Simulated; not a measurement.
A computed series for PbS: response to strain

Start from PbS in the rock salt structure (space group Fm-3m, No. 225; a = 5.974 Å).

Strains are applied to the cell and any free atomic positions relax.

Calculations: r2SCAN (PAW, scalar-relativistic without spin-orbit coupling).

```tsv
isotropic strain (%)	pressure (GPa)
-3.44	7.6
-2.09	4.2
0	0.0
0.79	-1.3
1.77	-2.7
```

Problem. Fit P = P₀ − Bδ + Cδ² with δ = (1 + ε)³ − 1 to the rows shown and give the bulk modulus at zero strain.

Solution. Least squares on the printed values gives P₀ = 0.0 GPa, B = 58.7 GPa, C = 176 GPa (largest residual 0.0 GPa). Since B = −dP/dδ at δ = 0, the bulk modulus at zero strain is 58.7 GPa.

Whether these cells are dynamically stable was not tested.
